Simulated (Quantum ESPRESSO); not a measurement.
# Converging shifted k-point meshes: CdTe (R3m, 2 atoms in the cell)

```xyz
2
Lattice="2.2979 -1.3267 3.7525 0.0000 2.6534 3.7525 -2.2979 -1.3267 3.7525" Properties=species:S:1:pos:R:3 pbc="T T T"
Cd     0.0000     0.0000     0.0500
Te     0.0000     0.0000     2.8143
```

Method: PBE, SSSP 1.1.2 efficiency (PBE) pseudopotentials (plane waves; Quantum ESPRESSO).

Base settings: ecutwfc = 45 Ry; ecutrho = 360 Ry; occupations = smearing; smearing = fd; degauss = 0.0036749 Ry; potentials = {Cd: Cd.pbe-dn-rrkjus_psl.0.3.1.UPF, Te: Te_pbe_v1.uspp.F.UPF}; K_POINTS = automatic 3 3 3 0 0 0; conv_thr = 1e-09 Ry; mixing_beta = 0.3.

Only quantities that move along the ladder and can be compared are tabulated.

The count of work is k-points × plane waves × bands × iterations; it is no time. Core times come from one kind of shared machine, to one figure; runs under 30 s give none.

The starting cell has typed, rounded lattice constants, without a prior relaxation at this level. Its lattice was rescaled by up to half a per cent. One atom was moved a little off its site on purpose.

Steps (K_POINTS): automatic 2 2 2 1 1 1; automatic 3 3 3 1 1 1; automatic 4 4 4 1 1 1; automatic 5 5 5 1 1 1; automatic 6 6 6 1 1 1; automatic 7 7 7 1 1 1; automatic 8 8 8 1 1 1; automatic 9 9 9 1 1 1; automatic 10 10 10 1 1 1; automatic 11 11 11 1 1 1; automatic 13 13 13 1 1 1; automatic 15 15 15 1 1 1; automatic 19 19 19 1 1 1.

**Question.** What is the coarsest K_POINTS that holds the free energy within 5 meV/atom of the last step, with all finer ones?

**Answer.** automatic 3 3 3 1 1 1, at 0.0059 of the last step's count of work; the step before is off by 17 meV/atom.

**Question.** What is the coarsest K_POINTS that holds the forces within 0.005 eV/Å of the last step, with all finer ones?

**Answer.** automatic 6 6 6 1 1 1, at 0.041 of the last step's count of work and about 0.1 of the last step's time; the step before is off by 0.009 eV/Å.

**Question.** What is the coarsest K_POINTS that holds the pressure within 0.1 GPa of the last step, with all finer ones?

**Answer.** automatic 3 3 3 1 1 1, at 0.0059 of the last step's count of work; the step before is off by 0.19 GPa.

```tsv
K_POINTS	free energy less the last step's (meV/atom)	pressure (GPa)	largest difference of a force vector from the last step's (eV/Å)	count of work / last	core time / last (rough)
automatic 2 2 2 1 1 1	17.17	2.01	0.511	0.0020	–
automatic 3 3 3 1 1 1	-0.43	1.83	0.111	0.0059	–
automatic 4 4 4 1 1 1	-0.51	1.80	0.031	0.0090	0.08
automatic 5 5 5 1 1 1	-0.24	1.79	0.009	0.028	0.07
automatic 6 6 6 1 1 1	-0.06	1.82	0.002	0.041	0.1
automatic 7 7 7 1 1 1	-0.03	1.80	0.001	0.069	0.1
automatic 8 8 8 1 1 1	-0.02	1.82	0.000	0.099	0.2
automatic 9 9 9 1 1 1	0.01	1.82	0.000	0.16	0.2
automatic 10 10 10 1 1 1	-0.01	1.80	0.000	0.100	0.1
automatic 11 11 11 1 1 1	0.00	1.81	0.000	0.24	0.3
automatic 13 13 13 1 1 1	0.01	1.80	0.000	0.42	0.4
automatic 15 15 15 1 1 1	0.00	1.82	0.000	0.51	0.5
automatic 19 19 19 1 1 1	0.00	1.82	0.000	1.0	1
```
